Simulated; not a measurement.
Levels about the gap of amorphous Ti20O41Cu2 (63 atoms in a cell of 772 Å³, 3.74 g/cm³; zone centre alone, so wide bands show as single levels with stretches between that a denser mesh fills), at the geometry that PBE relaxed, where it gives 0.4 GPa on a denser mesh. Exact exchange is cut at the faces of this small cell, which leaves a finite-size error. The participation number counts the atoms over which a state spreads; weights are charges in smoothed Voronoi cells. The levels come from a single point, so bond lengths are those of that geometry. Method of the levels: HSE06, scalar-relativistic without spin-orbit coupling. Sampling: the zone centre alone; Fermi-Dirac width 0.02 eV; no spin polarisation. At PBE the levels at the filled edge of the gap are localised (band-tail or defect states), and the nearest spread-out levels lie 2.8 eV apart at the zone centre.

A CHGNet melt-quench gave the starting glass, which DFT then relaxed. O atoms were pushed apart under 1.9 Å during the dynamics, to hinder bonds among them. The hot cell started wider than the set density and was brought back towards it in steps. It is the lowest in DFT energy of 2 quenches. It is a model cell: composition and starting density were chosen by hand, and all elements were melted together. No dispersion term was used. Its density started from a set value of 3.74 and ended at 3.74 g/cm³. The simulated quench (nominally 300 K/ps over its main leg) is rapid and tends to freeze in more defects than a deposited or slowly cooled glass has. A cell of this size samples the disorder only roughly. The volume was held where the preparation left it and the shape relaxed, at a PBE pressure of 0.4 GPa. On a 2×2×2 Γ-centred mesh force components of up to 0.12 eV/Å stay, since the relaxation ran on the zone centre alone.

```
E - E(highest filled), eV  filling  participation number        largest on  weight Cu  weight Ti  weight O
-------------------------  -------  --------------------  ----------------  ---------  ---------  --------
-0.98                       filled                   2.8  Cu, 4 neighbours       0.84       0.03      0.14
-0.93                       filled                   3.1  Cu, 4 neighbours       0.80       0.03      0.17
-0.80                       filled                   1.5  Cu, 4 neighbours       0.83       0.03      0.15
-0.48                       filled                   1.8  Cu, 4 neighbours       0.76       0.04      0.20
-0.42                       filled                   1.7  Cu, 4 neighbours       0.77       0.04      0.19
-0.10                       filled                   2.1  Cu, 4 neighbours       0.71       0.08      0.21
0.00                        filled                   2.1  Cu, 4 neighbours       0.72       0.06      0.22
2.42                         empty                   8.8  Ti, 6 neighbours       0.01       0.80      0.19
2.56                         empty                   8.9  Ti, 7 neighbours       0.00       0.82      0.17
2.59                         empty                  16.1  Ti, 6 neighbours       0.01       0.81      0.19
2.66                         empty                  19.4  Ti, 6 neighbours       0.01       0.80      0.19
2.67                         empty                  20.7  Ti, 5 neighbours       0.01       0.80      0.20
2.69                         empty                  18.8  Ti, 6 neighbours       0.01       0.81      0.19
2.74                         empty                  17.5  Ti, 6 neighbours       0.01       0.81      0.19
```

Most localised among these is the filled level at -0.80 eV, on a Cu atom, which has 4 neighbours (O 1.97 Å, O 1.97 Å, O 2.02 Å, Ti 2.83 Å).
